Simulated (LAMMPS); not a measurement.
Consider a straight 1/2<110> screw dislocation in C (diamond structure), in a cylinder of radius 90 Å (12018 atoms, line period 2.52 Å) whose rim holds the anisotropic elastic field, partials started 4 glide steps apart, in the glide set (0 K).

All values are model results, not measurements: classical force field (static), pair style tersoff, file SiCGe.tersoff (SiCGe.tersoff-Si(D)-C); code LAMMPS.

Burgers vector length 2.521 Å; C11, C12, C44 = 1074, 102, 642 GPa.

| Quantity | Result |
|---|---|
| energy factor K of E = K b²/(4π) ln(r/b) + E_core, from anisotropic elasticity | 558 GPa |
| core energy at radius b | 0.83 eV/Å |
| cost | roughly 10 core-minutes |

Potential: file SiCGe.tersoff of the LAMMPS distribution; its header cites Tersoff, Phys Rev B, 39, 5566 (1989).

Caution: a held rim pushes back on a moving core: stresses under about 20 MPa are upper bounds. Caution: potentials that reach first neighbours alone give the stacking fault next to no energy, so partial spacings and core energies hang on the start. Caution: a line period of one Burgers vector keeps the cores from the reconstructions that double the period.

| r (Å) | energy within r (eV/Å) |
|---|---|
| 3.000 | 0.1567 |
| 3.430 | 0.3635 |
| 3.930 | 1.40 |
| 4.490 | 1.32 |
| 5.140 | 1.64 |
| 5.870 | 1.90 |
| 6.720 | 2.28 |
| 7.690 | 2.65 |
| 8.790 | 2.90 |
| 10.06 | 3.19 |
| 11.50 | 3.43 |
| 13.16 | 3.68 |
| 15.05 | 3.94 |
| 17.21 | 4.19 |
| 19.69 | 4.43 |
| 22.52 | 4.67 |
| 25.76 | 4.91 |
| 29.47 | 5.16 |
| 33.71 | 5.40 |
| 38.55 | 5.64 |
| 44.10 | 5.87 |
| 50.44 | 6.11 |
| 57.70 | 6.35 |
| 66.00 | 6.59 |
